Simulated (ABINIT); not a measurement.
A self-consistent single point of a sheet of ZrSe₂ (3 atoms in the cell) with ABINIT.

Method of the run: PBEsol, PAW (JTH v2.0 PBE PAW, files made for PBE) (plane waves; ABINIT).

```xyz
3
Lattice="3.8126 0.0000 0.0000 -1.9063 3.3018 0.0000 0.0000 0.0000 17.0999" Properties=species:S:1:pos:R:3 pbc="T T T"
Zr    -0.0054    -0.0335     8.5738
Se     0.0171     2.2216    10.0809
Se     1.8946     1.1137     6.9952
```

Reference input (self-consistent single point, DFT, PBEsol, plane waves, PAW (JTH v2.0 PBE PAW, files made for PBE)): pseudos = [Zr.GGA_PBE-JTH.xml, Se.GGA_PBE-JTH.xml]; ecut = 20 Ha; pawecutdg = 40 Ha; pawxcdev = 0; ixc = -116133; occopt = 6; tsmear = 0.2 eV; ngkpt = 4 4 1; nshiftk = 1; shiftk = 0 0 0; potentials = JTH v2.0 PBE PAW; nband = 17. This run's input differs from it in these lines:

```diff
@@ -28,3 +28,3 @@
 nstep 50
-toldfe 1.0e-09
+toldfe 3.7e-14
 diemac 20
```

Output, abridged:

```
--- !BeginCycle
solver: {iscf: 17, nstep: 50, nline: 4, wfoptalg: 10, }
tolerances: {toldfe: 3.70E-14, }
...

     iter   Etot(hartree)      deltaE(h)  residm     nres2
 ETOT  1  -66.792454320460    -6.679E+01 6.363E-02 1.176E+01
 ETOT  2  -66.811993891956    -1.954E-02 6.275E-03 1.912E+00
 ETOT  3  -66.808268034619     3.726E-03 6.565E-04 2.749E-01
 ETOT  4  -66.808056053753     2.120E-04 1.626E-03 1.292E-02
 ETOT  5  -66.807954499255     1.016E-04 2.403E-04 3.185E-03
   [... 41 lines left out ...]
 ETOT 47  -66.807795256705     5.400E-13 8.534E-09 3.419E-21
 ETOT 48  -66.807795256704     4.121E-13 1.282E-08 2.963E-21
 ETOT 49  -66.807795256704     7.816E-13 6.451E-09 1.240E-21
 ETOT 50  -66.807795256704    -7.532E-13 9.687E-09 6.905E-22

 Cartesian components of stress tensor (hartree/bohr^3)
  sigma(1 1)=  1.70614977E-05  sigma(3 2)=  2.99829403E-06
  sigma(2 2)=  2.13163846E-05  sigma(3 1)=  7.31064512E-06
  sigma(3 3)=  1.25794326E-06  sigma(2 1)= -2.74212990E-06
 scprqt:  WARNING -
  nstep=   50 was not enough SCF cycles to converge;
  maximum energy difference=  7.532E-13 exceeds toldfe=  3.700E-14

 ----iterations are completed or convergence reached----

 reduced coordinates (array xred) for    3 atoms
      -0.006480000000     -0.010133000000      0.501393000000
       0.340904000000      0.672841000000      0.589529000000
   [... lines left out ...]
 Fermi (or HOMO) energy (hartree) =  -0.08109   Average Vxc (hartree)=  -0.15106
   [... lines left out ...]
 Eigenvalues (hartree) for nkpt=  10  k points:
   [... lines left out ...]
 prteigrs : prtvol=0 or 1, do not print more k-points.

--- !EnergyTerms
kinetic             :  1.88709230982809E+01
hartree             :  1.29857411933127E+02
xc                  : -1.92174518442165E+01
Ewald energy        :  7.33106292642175E+01
psp_core            :  1.28848503774429E+00
local_psp           : -2.88466673842566E+02
internal            : -6.68079422482524E+01
'-kT*entropy'       :  1.46991531087231E-04
total_energy        : -6.68077952567213E+01
total_energy_eV     : -1.81793256157093E+03
...

-Cartesian components of stress tensor (GPa)         [Pressure= -3.8871E-01 GPa]
- sigma(1 1)=  5.01966507E-01  sigma(3 2)=  8.82128411E-02
- sigma(2 2)=  6.27149583E-01  sigma(3 1)=  2.15086569E-01
- sigma(3 3)=  3.70099622E-02  sigma(2 1)= -8.06762334E-02

 Calculation completed.
```

The run ended unconverged after 50 iterations only because toldfe = 3.7e-14 Ha lies below the numerical noise of the total energy. The energy itself had settled long before.

The starting cell was generated: these elements placed on a structure prototype, without a prior relaxation; it need not be a known phase or ordering of this composition. Its atoms were displaced at random. The potentials were made for another functional than the one used.
